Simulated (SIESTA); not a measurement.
# A short convergence ladder for Hf2Ga (I4/mcm, 6 atoms in the cell)

```
Hf2Ga
1.0
   -3.34916     3.34916     2.62829
    3.34916    -3.34916     2.62829
    3.34916     3.34916    -2.62829
Hf Ga
4 2
Direct
  0.65354   0.15354   0.80708
  0.34646   0.84646   0.19292
  0.15354   0.34646   0.50000
  0.84646   0.65354   0.50000
  0.25000   0.25000   0.00000
  0.75000   0.75000   0.00000
```

Base method: SIESTA 5.4.2 with LDA PW92, numerical atomic orbitals DZP, PseudoDojo LDA standard norm-conserving potentials (rewritten from UPF to PSML).

Base settings: XC.functional = LDA; XC.authors = PW92; potentials = PseudoDojo LDA standard; PAO.BasisSize = DZP; PAO.EnergyShift = 0.005 Ry; MeshCutoff = 350 Ry; kgrid.MonkhorstPack = 4 4 4; OccupationFunction = FD; ElectronicTemperature = 0.1 eV; MaxSCFIterations = 150.

Core times come from one kind of shared machine, to one figure; runs under 30 s give none.

**The force threshold of a relaxation**

On Hf₂Ga (Fmm2, 6 atoms in the cell): one atom moved by 0.15 angstrom.

In this ladder: MD.TypeOfRun = Broyden; MD.Steps = 40.

The mesh stays at the base's, so the ladder's end is converged at best in this setting alone.

Only quantities that move along the ladder and can be compared are tabulated. SIESTA tests each Cartesian force component against the threshold, so the length of a force vector can end slightly above it, as in the last row.

| MD.MaxForceTol | free energy less the last step's (meV/atom) | largest force left (eV/Å) | relaxation steps | core time / last (rough) |
|---|---|---|---|---|
| 0.2 eV/Ang | 1.33 | 0.1954 | 3 | 0.3 |
| 0.05 eV/Ang | 0.02 | 0.0347 | 9 | 1.0 |
| 0.02 eV/Ang | 0.00 | 0.0071 | 10 | 0.7 |
| 0.005 eV/Ang | 0.00 | 0.0013 | 12 | 1.0 |
| 0.001 eV/Ang | 0.00 | 0.0013 | 12 | 1 |

Coarsest MD.MaxForceTol that holds the free energy within 0.2 meV/atom of the last step, with all finer ones: 0.05 eV/Ang; the step before is off by 1.3 meV/atom.

Coarsest MD.MaxForceTol that holds the largest force left within 0.01 eV/Å of the last step, with all finer ones: 0.02 eV/Ang; the step before is off by 0.033 eV/Å.

On the base run: the starting cell comes from a database of computed structures (which also holds hypothetical and non-ambient phases and stackings), without a prior relaxation at this level. Its lattice was rescaled by up to half a per cent. Values carry the incompleteness of an atom-centred basis. In the base run, with a pressure of about -7 GPa the cell is away from its equilibrium volume at this level.
